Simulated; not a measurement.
## Point defect N vacancy (broken-bond start) in wurtzite AlN

All values below come from PBE, PAW (plane waves to 420 eV). Cell: 96 sites, 3×2×2; final energies on a 2×2×2 shifted mesh. Sites at the start: the N site; a neighbour pushed 0.95 Å away from the vacancy, along c. Finite-size correction: monopole term and site-potential alignment. Dielectric constants: PBE linear response of the host. Host gap at this level: 4.03 eV. A cell of this size leaves errors of a few tenths of an eV. Levels are measured in PBE's own, too narrow, gap. Spin–orbit coupling is left out. Each state is the lowest found from its start.

Formation energies E_f are given with the Fermi level at the valence-band maximum. Chemical conditions: Al-rich (Δμ(N) = -2.74 eV; only phases computed here count, gases as isolated molecules at 0 K); N-rich (Δμ(N) = 0.00 eV; only phases computed here count, gases as isolated molecules at 0 K). Reference phases: N: N2 molecule in a box.

| charge | moment (μB) | largest move off a lattice site (Å) | image correction with alignment (eV) | E_f, Al-rich (eV) | E_f, N-rich (eV) |
|---|---|---|---|---|---|
| +2 | 1.0 | 0.37 | 0.67 | -0.40 | 2.33 |
| +1 | not spin-polarised | 0.09 | 0.14 | -0.26 | 2.48 |
| 0 | 1.0 | 0.11 | 0.00 | 3.03 | 5.76 |

No other site or start that was run ended lower by more than 0.1 eV.

Transition levels above the valence-band maximum: ε(+2/+1) = 0.14 eV; ε(+1/0) = 3.29 eV. On the lower envelope of these three charge states, inside the gap: (+2/+1) at 0.14 eV; (+1/0) at 3.29 eV. Charge +3 and negative charges aren't compared here; +3 could be lower near the valence band and remove the stable range of +2, and negative charges could matter near the conduction band.

Flagged in the runs: a host whose relaxation on this sampling wasn't shown to rest, a strain field that reaches the edge of the cell.
